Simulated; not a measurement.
Worked example: relaxation of the atoms of Ba2HfS4 (I4/mmm, lowered to I4mm by moving one atom; 7 atoms in the cell).

Level of theory: LDA (PW92), default PAW files made with PBE (plane waves).

The change in words: one atom moved by 0.15 angstrom; relax: default → atoms; relax.f_tol: default → 0.2 eV/Å. Reference geometry:
```yaml
crystal:
  lattice:
    - [-2.48101, 2.48101, 7.95029]
    - [2.48101, -2.48101, 7.95029]
    - [2.48101, 2.48101, -7.95029]
  atoms:
    - { symbol: Ba, position: [0.35780, 0.35780, 0.00000] }
    - { symbol: Ba, position: [0.64220, 0.64220, 0.00000] }
    - { symbol: Hf, position: [0.00000, 0.00000, 0.00000] }
    - { symbol: S, position: [0.50000, 0.00000, 0.50000] }
    - { symbol: S, position: [0.00000, 0.50000, 0.50000] }
    - { symbol: S, position: [0.83864, 0.83864, 0.00000] }
    - { symbol: S, position: [0.16136, 0.16136, 0.00000] }
```

Reference input (self-consistent single point, DFT, LDA (PW92), plane waves, default PAW files made with PBE): basis.ecutwfc = 420 eV; kpoints.mp_grid.grid = 7 7 7; hamiltonian.xc = lda; hamiltonian.pseudopotentials = {kind: paw} (the program's default PAW files); scf.occupations.method = fermi_dirac; scf.occupations.width = 0.05 eV. This run's input differs from it in these lines:

```diff
@@ -6,3 +6,3 @@
   atoms:
-    - { symbol: Ba, position_ang: [0.000000, -0.000000, 5.689224] }
+    - { symbol: Ba, position_ang: [-0.000000, 0.000000, 5.839230] }
     - { symbol: Ba, position_ang: [-0.000000, 0.000000, 10.211346] }
@@ -22,2 +22,4 @@
   occupations: { method: fermi_dirac, width: 0.05 }
+relax:
+  f_tol: 0.2
 output:
```

Output (repeated stretches shortened):

```
   [... SCF lines of the steps left out ...]
relax step   1: F+E_penalty+E_count = -30527.94926681 eV  Δ(F+E_penalty+E_count) = +0.000e0 eV  max|allowed force component| = 4.596e-1 eV/Å  Δτ_max = 0.0000 Å  (6 SCF iters, dr2 threshold 1.00e-4 eV, accepted)
relax step   2: F+E_penalty+E_count = -30527.96332661 eV  Δ(F+E_penalty+E_count) = -1.406e-2 eV  max|allowed force component| = 3.073e-1 eV/Å  Δτ_max = 0.1389 Å  (8 SCF iters, accepted)
relax step   3: F+E_penalty+E_count = -30527.97882472 eV  Δ(F+E_penalty+E_count) = -1.550e-2 eV  max|allowed force component| = 6.081e-2 eV/Å  Δτ_max = 0.0449 Å  (7 SCF iters, accepted)
the relaxation is at rest under the 8 symmetry operations that the run kept from its start: a minimum is not shown …
Free energy (F): -30527.978825 eV
Internal energy: -30527.978791 eV  (E = F + TS)
E sigma→0 (E₀):  -30527.978808 eV
Entropy (-TS):   -0.000034 eV (-0.005 meV/atom)
Fermi energy:    7.475244 eV
--- Forces (eV/Å), atoms counted from 1 ---
  atom   1  Ba    -0.00000000    -0.00000000    -0.03091240
  atom   2  Ba    -0.00000000     0.00000000    -0.06081190
  atom   3  Hf     0.00000000     0.00000000     0.00712518
  atom   4  S      0.00000000     0.00000000     0.03480372
  atom   5  S      0.00000000     0.00000000     0.03480372
  atom   6  S     -0.00000000     0.00000000    -0.02889375
   [... lines left out ...]
    - { symbol: S, position: [0.5006328055780397, 0.0006328055780397115, 0.5] }
    - { symbol: S, position: [0.0006328055780397111, 0.5006328055780397, 0.5] }
    - { symbol: S, position: [0.8408172918579313, 0.8408172918579313, 1.3555615624947914e-18] }
    - { symbol: S, position: [0.16149047097787902, 0.16149047097787902, 8.122898225065221e-20] }
```

The run converged to its loose force threshold of 0.2 eV/Å, so the atoms are only roughly relaxed and part of the distortion remains.

Summary of the result:
```
Property                                                  Value
-----------------------------------------------  --------------
Free energy E − TS (on the zero of these files)  -30527.9788 eV
Gap on the k-point mesh                                 0.76 eV
Pressure                                              -4.31 GPa
Largest force (vector length)                        0.061 eV/Å
Relaxation steps                                              3
```

The starting cell comes from a database of computed structures (which also holds hypothetical and non-ambient phases and stackings), without a prior relaxation at this level. Its lattice was rescaled by up to half a per cent. For this run, on top of that: one atom moved by 0.15 angstrom. Spin-orbit coupling is off. The relaxation keeps the symmetry of its start, so its end need not be a minimum. The program's pressure includes its estimate of the finite-basis (Pulay) stress.

Cost on one core of a shared machine: roughly 2 min.

Keys are those of the program.
